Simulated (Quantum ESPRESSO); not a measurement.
A working Quantum ESPRESSO input for H₂ (P2_1, 32 atoms in the cell) (DFT, LDA (PW92), plane waves, PseudoDojo standard norm-conserving (LDA) pseudopotentials):

```fortran
&control
 calculation = 'scf'
 prefix = 'h2'
 outdir = './tmp/'
 pseudo_dir = './'
 tprnfor = .true.
 tstress = .true.
/
&system
 ibrav = -12
 celldm(1) = 14.9973767511
 celldm(2) = 1.353804747066
 celldm(3) = 1.134256998164
 celldm(5) = -0.209499136799
 nat = 32
 ntyp = 1
 ecutwfc = 75
 occupations = 'smearing'
 smearing = 'fermi-dirac'
 degauss = 0.0036749
/
&electrons
 conv_thr = 1e-10
 mixing_beta = 0.7
/
ATOMIC_SPECIES
H      1.0080  H.upf
ATOMIC_POSITIONS bohr
H    14.0923905600   15.1644959327    3.1011289046
H    -2.6587783874    5.0127360131   13.5322593416
H     6.6772059096    5.1615608135    2.5706901535
H     4.7564062629   15.3133207331   14.0626980928
H    -0.5532824783   16.5055434180    2.9008629101
H    11.9868946508    6.3537834985   13.7325253361
H     6.4313152472    6.4394643522    2.0523937757
H     5.0022969254   16.5912242718   14.5809944705
H     6.3604791956   20.1404825749    1.7523274517
H     5.0731329769    9.9887226553   14.8810607945
H     0.1301926949    9.5824492233    2.0277763611
H    11.3034194776   19.7342091429   14.6056118851
H     6.9117287354   19.4493507595    2.8396520414
H     4.5218834371    9.2975908400   13.7937362048
H    13.8975712507    9.1442992652    2.5362590398
H    -2.4639590782   19.2960591847   14.0971292064
H     1.4353924255    2.8361986863    2.6508630848
H     9.9982197470   12.9879586059   13.9825251614
H     4.4080404651   13.5414325567    2.5583814461
H     7.0255717074    3.3896726371   14.0750068001
H     0.5538356832    3.0300973008    3.7218869540
H    10.8797764894   13.1818572204   12.9115012922
H     5.6063375592   12.9268450112    2.9454403906
H     5.8272746133    2.7750850916   13.6879478556
H     2.5346595704   19.1935264095    9.9630668917
H     8.8989526021    9.0417664900    6.6703213545
H     0.3789360485    9.1233866397    9.4891816606
H    11.0546761241   19.2751465593    7.1442065856
H     2.7522037290    0.2450634845    9.6847903064
H     8.6814084435   10.3968234040    6.9485979399
H     0.0827296075   10.4205785223    9.9253091004
H    11.3508825650    0.2688186027    6.7080791458
K_POINTS automatic
3 2 3  0 0 0
```

The run converged in 7 iterations: free energy E − TS -495.5885 eV; top of the valence band (on the code's own zero) -9.20 eV; gap on the k-point mesh 8.99 eV; pressure 0.53 GPa; largest force (vector length) 0.876 eV/Å. Each of these slips is then made, one at a time:

(1)
```diff
- nat = 32
+ nat = 31
```

(2)
```diff
- calculation = 'scf'
+ calculation = 'SCF-run'
```

Q: What happens in each case?

A: 
(1) An atom count that does not match the list of atoms. The last H atom is dropped, which breaks one H₂ molecule and leaves a lone H atom and 31 electrons. The run has no spin polarisation, so the unpaired electron half fills a level, where a spin-polarised run would be needed for the true state. The run converged in 7 iterations without an error; against the sound input the free energy, each divided by its own number of atoms, rises by 105 meV/atom, the pressure hardly changes (0.53 to 0.48 GPa), the largest force hardly changes (0.876 to 0.885 eV/Å) and no clean gap remains on the mesh (levels overlap or are partly filled), against 8.99 eV before. The full log also holds: “Warning: card H    11.3508825650    0.2688186027    6.7080791458 ignored”.

(2) A value that the program does not know. The program stopped before any SCF iteration.
```
Error in routine  control_checkin (1):
calculation "SCF-run" not allowed
```

The starting cell comes from a database of computed structures (which also holds hypothetical and non-ambient phases and stackings), without a prior relaxation at this level.

Left out of this page: 2 runs of the series outside the window shown, repeating another row's setting, or not comparable; 1 run of the series stopped by limits of time or memory.
